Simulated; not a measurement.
```xyz
27
Lattice="3.8661 0.0009 0.1191 0.0012 3.8673 -0.0688 -1.0035 -1.5061 30.2172" Properties=species:S:1:pos:R:3 pbc="T T T"
Si     0.6237    -0.6971     3.0590
Si     2.5989    -0.7194     1.7704
Si     2.4687     1.2851     5.8185
Si     0.5783     1.2613     4.3978
Si     0.4466    -0.6014     8.5221
Si     2.4225    -0.6240     7.2162
Si     2.2923     1.3881    11.2752
Si     0.4020     1.3577     9.8525
Si     0.2713    -0.5322    13.9821
Si     2.2473    -0.5180    12.6760
Si     2.1212     2.1968    16.5361
Si     0.2231     1.4239    15.3392
Sr     1.9820    -0.5329    20.8964
Ti     0.1217     1.3166    18.6141
O      2.0739     1.5791    18.1762
O      0.1343    -0.4755    18.5192
O      0.0620     1.4466    20.4046
Sr     1.8495    -0.4359    25.0649
Ti    -0.0137     1.4540    22.8174
O      1.9288     1.4502    22.5703
O     -0.0054    -0.4808    22.5706
O     -0.0708     1.4898    24.6135
Sr     1.7160    -0.3221    29.2088
Ti    -0.1480     1.5429    27.0075
O      1.7935     1.5213    26.7825
O     -0.1397    -0.4072    26.7734
O     -0.2055     1.5583    28.8002
```

The first 12 atoms are the substrate (Si), the rest the film (SrTiO3-c).

Calculation: PBE (plane waves to 420 eV, PAW). No spin–orbit coupling; PBE gaps are too small against experiment. Its k-point mesh 6×6×1, Fermi–Dirac width 0.05 eV.

### Question
Describe the bonding at the interfaces and give the slope of the mean potential energy in the substrate.

### Answer
A periodic stack without vacuum, cubic SrTiO3 (0 0 1) on silicon (0 0 1) (film strained to the substrate, faces as cut): substrate slab Si12, film Sr3Ti3O9, surface cells [[1, 0], [1, 1]] and [[0, 1], [-1, 0]], film strained by -1.8 and -1.8 %, faces Si/Si and OTi/OSr as cut (like faces can put a slab off its formula).
The interface area comes out as 15.0 Å². The period is 30.20 Å. The gaps between the outermost planes at the two interfaces is 1.63 and 2.75 Å and the Si–Ti contacts across the interfaces within 1.22 times the sum of covalent radii comes out as 3, mean 3.10 Å. The Si–Sr contacts across the interfaces within 1.22 times the sum of covalent radii comes out as 2, mean 3.36 Å and the O–Si contacts across the interfaces within 1.22 times the sum of covalent radii is 1, mean 1.75 Å. The two interfaces are unlike, and the spin-polarised check at this geometry falls back to no moment. The slope of the mean potential energy in the substrate is -5.8 MV/cm × e.
